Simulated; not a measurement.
The slab is C(100) 2x1 dimer surface, 2 rows of 3 dimers, 6 layers, bottom layer H-capped and fixed, every top atom capped by H; cell 10.1 x 7.5 Å; about 4 Å thick over the host's atoms, 24 atoms held. Level of theory: PBE-D3(BJ) (plane waves to 420 eV, PAW). Sampling: 1x2x1 k points. The slab states were run without spin polarisation. A thicker slab, a larger cell or a denser mesh can move such energies by a tenth of an eV or more. All energies are electronic energies at 0 K, without vibrations. Each state was relaxed from one prepared geometry.

End state of this step: BH3 exchanges a ligand with a surface C-H group and H2 forms. Atoms near the product:

```
atom   x (Å)  y (Å)  z (Å)
-----  -----  -----  -----
H(14)  3.137  0.630  7.369
C(17)  2.710  3.144  6.356
H(30)  3.139  3.145  7.367
H(63)  5.659  0.595  7.356
H(79)  4.185  1.975  9.651
B(a0)  6.273  3.144  7.889
H(a1)  3.464  1.985  9.865
H(a2)  6.418  2.124  8.504
H(a3)  6.408  4.162  8.509
```

### Question
What energy does it take to move H2 into the gas, one a cell, with the surface relaxed behind it, and what are its closest contacts before it leaves?

### Answer
0.06 eV. Its closest contacts to the rest of the cell: H(79)...H(a2) 2.51 Å, H(79)...H(30) 2.77 Å, H(a1)...H(30) 2.77 Å.

Here BH3 is the monomer.
